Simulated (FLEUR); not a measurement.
FLEUR run on Rb (Im-3m, 1 atom in the cell): self-consistent single point.

Computed with FLEUR with PBE, all-electron FLAPW (FLEUR), scalar-relativistic valence with spin-orbit coupling in second variation.

```
Rb
1.0
   -2.78262     2.78262     2.78262
    2.78262    -2.78262     2.78262
    2.78262     2.78262    -2.78262
Rb
1
Direct
  0.00000   0.00000   0.00000
```

Reference input (self-consistent single point, DFT, PBE, all-electron FLAPW (FLEUR), scalar-relativistic valence): Kmax = 3.8 1/bohr; GmaxXC = 15.2 1/bohr; xcFunctional = pbe; jspins = 1; l_soc = F; mode = gauss; fermiSmearingEnergy = 0.00999582 Htr; mesh (inpgen div1-3) = 11 11 11; inpgen gamma flag = false; Gmax = 15.2 1/bohr; numbands = 0; maxIterBroyd = 15. This run's input differs from it in these lines:

```diff
@@ -14,2 +14,3 @@
 &kpt div1=11 div2=11 div3=11 /
+&soc 0.0 0.0 /
 &end /
@@ -27,5 +28,5 @@
       <magnetism jspins="1"/>
-      <soc l_soc="F" theta="0.0" phi="0.0" spav="F"/>
+      <soc l_soc="T" theta="0.0" phi="0.0" spav="F"/>
       <expertModes spex="0" secvar="F"/>
-      <geometryOptimization l_f="T" forcealpha="1.0" forcemix="BFGS" epsdisp="0.00001" epsforce="0.00001"/>
+      <geometryOptimization l_f="F" forcealpha="1.0" forcemix="BFGS" epsdisp="0.00001" epsforce="0.00001"/>
       <ldaU l_linMix="F" mixParam="0.05" spinf="1.0"/>
```

Output (repeated stretches shortened):

```
 Iteration:     1   Distance:       0.92583180 me/bohr^3
 Iteration:     2   Distance:       0.87154838 me/bohr^3
 Iteration:     3   Distance:       0.24205319 me/bohr^3
 Iteration:     4   Distance:       0.12673824 me/bohr^3
 Iteration:     5   Distance:       0.04829389 me/bohr^3
   [... 2 lines left out ...]
 Iteration:     8   Distance:       0.00135809 me/bohr^3
 Iteration:     9   Distance:       0.00012533 me/bohr^3
 Iteration:    10   Distance:       0.00013571 me/bohr^3
 Iteration:    11   Distance:       0.00000757 me/bohr^3
 Run finished successfully
 Stop message:
   all done

[file out, last iteration]
             iter=     11
[...]
          total density-effective poten   -4.8200906554E+03
          total charge density-energy d   -1.0084099939E+02
 Updated energy parameters for spin:           1
[...]
 fermi energy and band-weighting factors:

[...]
FERMIE:
          first approx. to ef    (T=0)  :   0.062205 htr   (energy of the highest occ. eigenvalue)
          number of occ. states  (T=0)  :       1678
          first approx. to seigv (T=0)  :  -8.888399 htr
          sum of weights of occ. states :   9.002254
          sum of semicore charge        :   0.000000 e
          fermi energy=   0.06264 har   work function=  -1.70450 ev
          number of valence electrons=  18.00000
     band-weighting factor for spin=    1
     k-point=    1
   [... lines left out ...]
     k-point=  101
     k-point=  102
     k-point=  103
     k-point=  104
     k-point=  105
     k-point=  106
     k-point=  107
     k-point=  108
     k-point=  109
     k-point=  110
     k-point=  111
     k-point=  112
     k-point=  113
     k-point=  114
     k-point=  115
     k-point=  116
     k-point=  117
     k-point=  118
     k-point=  119
     k-point=  120
      0.000 0.000 0.000 0.000 0.000 0.000 0.000 0.000 0.000 0.000 0
```

The run converged in 11 iterations. The cell has 9 valence electrons (4s, 4p and 5s); the 18 printed in the log is twice that. The printed "work function" is only the Fermi energy with its sign reversed, since a bulk cell has no vacuum level to refer to.

The starting cell has typed, rounded lattice constants, without a prior relaxation at this level. Its lattice was rescaled by a random factor within 2.5 % of one. Values depend on the basis (sphere radii, cutoffs, local orbitals), which need not be converged.

Cost on one core of a shared machine: roughly 3 min.
